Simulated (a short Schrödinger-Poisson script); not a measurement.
Structure: MOS inversion layer, Al2O3 on p-type In0.53Ga0.47As, at 300 K.

| layer | material | thickness (nm) | Na (cm⁻³) |
|---|---|---|---|
| 1 | Al2O3 | 4.8 | - |
| 2 | In0.53Ga0.47As | 700 | 3.3e17 |

The device is made up for the run: typed textbook-type constants, with dimensions and the other settings drawn at random. Al2O3: permittivity 9, conduction-band edge (eV) 3.16, gap (eV) 6.8, electron mass (mₑ) 0.3. In0.53Ga0.47As: permittivity 13.9, conduction-band edge (eV) 0, gap (eV) 0.74, Nv at 300 K (cm⁻³) 7.7e18.

Channel valleys (confinement mass, in-plane density-of-states mass, number): Γ 0.041, 0.041, 1. At the gate the conduction-band edge of layer 1 lies 3.22 eV − eVg above the Fermi level of the channel; the field vanishes at the back. Gaps are held at their typed values at every temperature. Mesh 0.03 nm at interfaces.

From a short Schrödinger-Poisson script (our own, NumPy): 1D Poisson equation in equilibrium, electrons classical, Fermi-Dirac, parabolic valleys, classical holes, full ionisation, no traps, pinning or gate leakage.

The same stack at other levels of the model or other numerical settings:

| run | sheet density of all electrons at Vg = 1.7 V (cm⁻²) | sheet density of all electrons at Vg = 0.5 V (cm⁻²) | capacitance at Vg = 1.7 V (μF/cm²) | centroid of the channel electrons at Vg = 1.7 V (nm) | rough cost against the base |
|---|---|---|---|---|---|
| base | 7.63e12 | 7.36e11 | 1.03 | 3.27 | about 1 |
| electrons treated as classical, Boltzmann | 1.29e13 | 1.42e12 | 1.60 | 0.47 | 0.2 |
| electrons treated as quantum, Hartree | 7.46e12 | 4.94e11 | 1.05 | 3.56 | 3 |
| electrons treated as quantum, Hartree plus LDA exchange-correlation | 7.62e12 | 5.43e11 | 1.05 | 3.50 | 5 |
| mesh six times as coarse | 7.57e12 | 7.24e11 | 1.02 | 3.34 | 0.3 |

The classical rows ignore confinement, and Boltzmann statistics overrate the density once the band edge passes the Fermi level.

Above a few 1e12 electrons/cm² a light Γ valley is non-parabolic and upper valleys begin to fill, which the model leaves out.
